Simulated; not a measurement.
Start of a relaxation of GaN-ML on BP-ML (BP-ML is planar boron phosphide; N of the upper layer sits over P of the lower, Ga and B each face a hollow; BP-ML and GaN-ML a predicted or substrate-bound sheet, here free; layers strained to one cell):

```xyz
4
Lattice="3.2058 0.0000 0.0000 -1.6029 2.7763 0.0000 0.0000 0.0000 21.3500" Properties=species:S:1:pos:R:3 pbc="T T T"
B      0.0000     1.8509     9.0000
P      1.6029     0.9254     9.0000
Ga     0.0000     0.0000    12.3500
N      1.6029     0.9254    12.3500
```

Computed with PBE (plane waves to 420 eV, PAW). Scalar-relativistic, without spin–orbit coupling. Its k-point mesh 12×12×1, Fermi–Dirac width 0.01 eV. A dipole correction is on.

Without a dispersion term the force test is met over a range of spacings. Held fixed: the whole cell; free forces relaxed under 0.012 eV/Å.

Question: What does it relax into, and how much energy is released?

Answer: The energy falls by 0.113 eV, and the end has space group P3m1, which the start had and the run cannot lower; the largest move of an atom within the cell is 0.699 Å (N4).

```xyz
4
Lattice="3.2058 0.0000 0.0000 -1.6029 2.7763 0.0000 0.0000 0.0000 21.3500" Properties=species:S:1:pos:R:3 pbc="T T T"
B      0.0000     1.8509     8.3008
P      1.6029     0.9254     8.3017
Ga     0.0000     0.0000    13.0483
N      1.6029     0.9254    13.0492
```
